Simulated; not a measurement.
# A Au slab with (111) faces (7 atoms a cell, 7 planes), at the in-plane lattice given

Level of theory: PBE (plane waves to 420 eV, PAW).

Slab: 7 atoms; k 12x12x1, smearing 0.1 eV, dipole-corrected; all atoms relaxed from evenly spaced planes (the outermost moved outwards by 0.34 Å), with the cell held fixed at an in-plane lattice shorter than PBE's own for bulk gold, so that the energy released is largely strain and not surface relaxation alone; symmetry of the start imposed; no spin, no spin-orbit, no U.

End structure:

```yaml
crystal:
  lattice:
    - [2.88500, 0.00000, 0.00000]
    - [1.44250, 2.49848, 0.00000]
    - [0.00000, 0.00000, 31.50000]
  atoms:
    - { symbol: Au, position: [0.00000, 0.00000, 0.24314] }
    - { symbol: Au, position: [0.33333, 0.33333, 0.32269] }
    - { symbol: Au, position: [0.66667, 0.66667, 0.40062] }
    - { symbol: Au, position: [0.00000, 0.00000, 0.47831] }
    - { symbol: Au, position: [0.33333, 0.33333, 0.55600] }
    - { symbol: Au, position: [0.66667, 0.66667, 0.63393] }
    - { symbol: Au, position: [0.00000, 0.00000, 0.71348] }
```

```yaml
work_function_of_the_top_face: 5.21 eV
energy_released_by_relaxation: 0.14 eV
cost: about 2.1 core-minutes (a rough figure)
```
